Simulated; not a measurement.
# What tensor shear ε_xy = +0.67 % does to KMgF3

The parent structure is KMgF₃ in the cubic perovskite structure (space group Pm-3m, No. 221; a = 4.0541 Å). Axes: x, y, z lie along the cube axes.

It is then changed as follows: tensor shear ε_xy = +0.67 % (engineering shear γ = 0.0134); the atoms relax in the strained cell.

Method: PBE, no spin-orbit coupling. Settings: 8×8×8 k-points, 0.05 eV Fermi–Dirac smearing.

```tsv
quantity	base	changed	shift
volume per atom	13.33 Å³	13.33 Å³	0.00 Å³
space group	Pm-3m (No. 221)	Cmmm (No. 65)	–
energy relative to the base (free energy F)	0 meV/atom	+0.3 meV/atom	+0.3 meV/atom
pressure (mean of the normal stresses, compression positive)	0.01 GPa	0.01 GPa	+0.006 GPa
band gap	6.96 eV	6.96 eV	0.00 eV
gap character	–	indirect, T → Γ	–
smallest direct gap	7.28 eV	7.25 eV	-0.03 eV
electron mass	0.52 mₑ (at Γ)	0.52 mₑ (at Γ)	–
stress (xx, yy, zz, yz, xz, xy; compression positive)	–	(0.01, 0.01, 0.01, 0.00, 0.00, -0.59) GPa	–
```

Cost of the whole job for the changed cell (relaxation, final SCF and bands): roughly 40 core-seconds.

Masses are band curvatures over ±0.01 Å⁻¹ around the edge. Stability against distortions was not tested. Labels are those of the standard path for the cell's own space group.
